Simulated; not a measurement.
Structures of equal composition on the (111)A surface of zinc-blende InSb (In plane on top): 2x2 Al adatom at H3; 2x2 Al adatom at T4. The slabs share one bottom face, and each structure is named by its start. These are constructed structures in small cells; real faces may alloy, dewet or reconstruct in larger ones, and not all known structures of the face are among them. Slabs of about 16 Å with all that they carry, Fermi-Dirac smearing of 0.025 eV. Bottom of the slabs: H caps. Relaxed from the named starts with such symmetry as they have, on meshes of like density; energies extrapolated to zero smearing; no spin-orbit coupling, no U. Spin-polarised runs, if any, are marked in brackets, and their order is one that fits the cell; the others ran without spin.

Host crystal: zinc-blende InSb, a metal or without a clear band gap (PBE, scalar-relativistic without spin-orbit coupling).

These are PBE (plane waves to 420 eV, PAW) values and carry that method's errors.

Q: Put the candidates in order of energy per 1x1 cell, lowest first, for PBE.

A: 2x2 Al adatom at T4 (0.000 eV, no gap over 0.04 eV on the mesh), 2x2 Al adatom at H3 (0.030 eV, no gap over 0.04 eV on the mesh)
